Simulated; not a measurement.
A structure of (CsGeBr3)1/(CsCaBr3)5 cubic perovskite (001) superlattice on CsGeBr3 (CsGeBr3 and CsCaBr3 held in this type, which need not be the stable form; untilted and non-polar, as the cell's symmetry holds it, where a distortion can lie lower) off equilibrium:

```yaml
crystal:
  lattice:
    - [5.60949, 0.00000, 0.00000]
    - [0.00000, 5.60949, 0.00000]
    - [0.00000, 0.00000, 35.10436]
  atoms:
    - { symbol: Cs, position: [0.00000, 0.00000, 0.00000] }
    - { symbol: Br, position: [0.50000, 0.50000, 0.00000] }
    - { symbol: Ge, position: [0.50000, 0.50000, 0.07990] }
    - { symbol: Br, position: [0.50000, 0.00000, 0.07990] }
    - { symbol: Br, position: [0.00000, 0.50000, 0.07990] }
    - { symbol: Cs, position: [0.00000, 0.00000, 0.15979] }
    - { symbol: Br, position: [0.50000, 0.50000, 0.15979] }
    - { symbol: Ca, position: [0.50000, 0.50000, 0.24382] }
    - { symbol: Br, position: [0.50000, 0.00000, 0.24382] }
    - { symbol: Br, position: [0.00000, 0.50000, 0.24382] }
    - { symbol: Cs, position: [0.00000, 0.00000, 0.32784] }
    - { symbol: Br, position: [0.50000, 0.50000, 0.32784] }
    - { symbol: Ca, position: [0.50000, 0.50000, 0.41186] }
    - { symbol: Br, position: [0.50000, 0.00000, 0.41186] }
    - { symbol: Br, position: [0.00000, 0.50000, 0.41186] }
    - { symbol: Cs, position: [0.00000, 0.00000, 0.49588] }
    - { symbol: Br, position: [0.50000, 0.50000, 0.49588] }
    - { symbol: Ca, position: [0.50000, 0.50000, 0.57990] }
    - { symbol: Br, position: [0.50000, 0.00000, 0.57990] }
    - { symbol: Br, position: [0.00000, 0.50000, 0.57990] }
    - { symbol: Cs, position: [0.00000, 0.00000, 0.66392] }
    - { symbol: Br, position: [0.50000, 0.50000, 0.66392] }
    - { symbol: Ca, position: [0.50000, 0.50000, 0.74794] }
    - { symbol: Br, position: [0.50000, 0.00000, 0.74794] }
    - { symbol: Br, position: [0.00000, 0.50000, 0.74794] }
    - { symbol: Cs, position: [0.00000, 0.00000, 0.83196] }
    - { symbol: Br, position: [0.50000, 0.50000, 0.83196] }
    - { symbol: Ca, position: [0.50000, 0.50000, 0.91598] }
    - { symbol: Br, position: [0.50000, 0.00000, 0.91598] }
    - { symbol: Br, position: [0.00000, 0.50000, 0.91598] }
```

These are PBE (plane waves to 420 eV, PAW) values and carry that method's errors. No spin–orbit coupling. Its k-point mesh 4×4×1, Fermi–Dirac width 0.01 eV.

Problem. What forces act on the atoms (eV/Å, in the order given), and what is the pressure?

Solution. 
| atom | Fx | Fy | Fz |
|---|---|---|---|
| Cs1 | 0.000 | 0.000 | 0.011 |
| Br2 | 0.000 | 0.000 | -0.067 |
| Ge3 | 0.000 | 0.000 | 0.000 |
| Br4 | 0.000 | 0.000 | 0.000 |
| Br5 | 0.000 | 0.000 | 0.000 |
| Cs6 | 0.000 | 0.000 | -0.011 |
| Br7 | 0.000 | 0.000 | 0.067 |
| Ca8 | 0.000 | 0.000 | 0.049 |
| Br9 | 0.000 | 0.000 | 0.000 |
| Br10 | 0.000 | 0.000 | 0.000 |
| Cs11 | 0.000 | 0.000 | -0.001 |
| Br12 | 0.000 | 0.000 | -0.003 |
| Ca13 | 0.000 | 0.000 | 0.000 |
| Br14 | 0.000 | 0.000 | 0.000 |
| Br15 | 0.000 | 0.000 | 0.000 |
| Cs16 | 0.000 | 0.000 | 0.000 |
| Br17 | 0.000 | 0.000 | 0.000 |
| Ca18 | 0.000 | 0.000 | 0.000 |
| Br19 | 0.000 | 0.000 | 0.000 |
| Br20 | 0.000 | 0.000 | 0.000 |
| Cs21 | 0.000 | 0.000 | 0.000 |
| Br22 | 0.000 | 0.000 | 0.000 |
| Ca23 | 0.000 | 0.000 | 0.000 |
| Br24 | 0.000 | 0.000 | 0.000 |
| Br25 | 0.000 | 0.000 | 0.000 |
| Cs26 | 0.000 | 0.000 | 0.001 |
| Br27 | 0.000 | 0.000 | 0.003 |
| Ca28 | 0.000 | 0.000 | -0.049 |
| Br29 | 0.000 | 0.000 | 0.000 |
| Br30 | 0.000 | 0.000 | 0.000 |

Pressure: 0.71 GPa.
